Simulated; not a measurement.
**Response to strain in C**

Start from C in the diamond structure (space group Fd-3m, No. 227; a = 3.572 Å). Axes: x, y, z lie along the cube axes.

Strains are applied to the cell and any free atomic positions relax; under biaxial strain the out-of-plane vector relaxes too.

Calculations: PBE/PAW, no spin-orbit coupling, earlier PAW set.

Candidates:
(a) biaxial strain +1.13 %, plane normal [111], relaxed out of plane
(b) strain tensor (xx, yy, zz, yz, xz, xy) = (−1.25, −2.10, −1.21, −0.75, +0.12, −1.59) %
(c) isotropic strain −5.36 %

Notes on the quantities. energy relative to the base: free energy F.

Task: Order them by energy relative to the base, highest first.

Result: (c) isotropic strain −5.36 % (+0.230 eV/atom), (b) strain tensor (xx, yy, zz, yz, xz, xy) = (−1.25, −2.10, −1.21, −0.75, +0.12, −1.59) % (+31 meV/atom), (a) biaxial strain +1.13 %, plane normal [111], relaxed out of plane (+5.4 meV/atom)

Stability against distortions was not tested.
